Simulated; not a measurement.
Data:

```
CELL_PARAMETERS angstrom
      0.00000     2.21669     2.28035
      2.21669     0.00000     2.28035
      2.21669     2.21669     0.00000
ATOMIC_POSITIONS crystal
  B  0.00000 0.00000 0.00000
  P  0.25000 0.25000 0.25000
```

Level of theory: PBE with spin-orbit coupling, rigid bands (plane waves, PAW). Condition of this run: biaxial stress in (001) of 8 GPa (compression positive) (the target of the relaxation). Cell: cell and atoms relaxed with PBEsol, then loaded as said.

Question: Predict the electron conductivity mass (n e² τ/σ) at 300 K, by direction if it differs.

Answer: 0.41 (x), 0.41 (y), 0.24 (z) mₑ.

Question: Predict the hole conductivity mass (n e² τ/σ) at 300 K, by direction if it differs.

Answer: 0.40 (x), 0.40 (y), 0.28 (z) mₑ.

Question: And the band gap?

Answer: 0.95 eV at this level; semilocal functionals usually fall short of the measured gap.

Rigid bands, one relaxation time for all states, no polarons. Geometry: cell and atoms relaxed with PBEsol.
